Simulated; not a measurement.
Defect migration in rock-salt ZrN: interstitial Cu, neutral cell. Level of theory: PBE, PAW (plane waves to 420 eV).

Cell of 64 host sites held at the relaxed PBE lattice; a 3×3×3 k-point mesh shifted by half a step; Fermi-Dirac width 0.10 eV, spin-restricted; finite-size errors left in. Energies are static. Sites that were not tried may lie lower.

Barriers: single points on a 4×4×4 k-point mesh shifted by half a step at the bands' geometries (they differ from the bands' own by up to 0.07 eV, and are uncertain by about as much).

The step: several atoms move together, Cu the farthest. Atoms about the jump, Cartesian Å from the middle of the jump, before and after:

| atom | x0 | y0 | z0 | x1 | y1 | z1 |
|---|---|---|---|---|---|---|
| Cu1 | 0.00 | -1.15 | 0.00 | 0.00 | 1.15 | 0.00 |
| N2 | -1.17 | 0.02 | -1.17 | -1.17 | -0.02 | -1.17 |
| N3 | 1.17 | 0.02 | 1.17 | 1.17 | -0.02 | 1.17 |
| Zr4 | 1.34 | 0.19 | -1.34 | 1.34 | -0.19 | -1.34 |
| Zr5 | -1.34 | 0.19 | 1.34 | -1.34 | -0.19 | 1.34 |
| Zr6 | -1.15 | 2.31 | -1.15 | -1.34 | 2.49 | -1.34 |
| Zr7 | -1.34 | -2.49 | -1.34 | -1.15 | -2.31 | -1.15 |
| Zr8 | 1.15 | 2.31 | 1.15 | 1.34 | 2.49 | 1.34 |
| Zr9 | 1.34 | -2.49 | 1.34 | 1.15 | -2.31 | 1.15 |
| N10 | 1.16 | 2.35 | -1.16 | 1.17 | 2.32 | -1.17 |
| N11 | -1.16 | 2.35 | 1.16 | -1.17 | 2.32 | 1.17 |
| N12 | 1.17 | -2.32 | -1.17 | 1.16 | -2.35 | -1.16 |
| N13 | -1.17 | -2.32 | 1.17 | -1.16 | -2.35 | 1.16 |

Question: Where do these atoms stand at the saddle point, and how high is it?

Answer: 
```tsv
atom	x	y	z
Cu1	0.00	0.01	0.00
N2	-1.28	0.01	-1.28
N3	1.27	0.01	1.27
Zr4	1.55	0.01	-1.55
Zr5	-1.55	0.01	1.55
Zr6	-1.13	2.33	-1.13
Zr7	-1.13	-2.32	-1.13
Zr8	1.13	2.33	1.13
Zr9	1.13	-2.32	1.13
N10	1.20	2.29	-1.20
N11	-1.20	2.29	1.20
N12	1.20	-2.28	-1.20
N13	-1.20	-2.28	1.20
```
It lies 0.90 eV above the start and 0.90 eV above the end. The saddle point's order was not checked, and it lies on a symmetry element of the cell, where a band can be held.
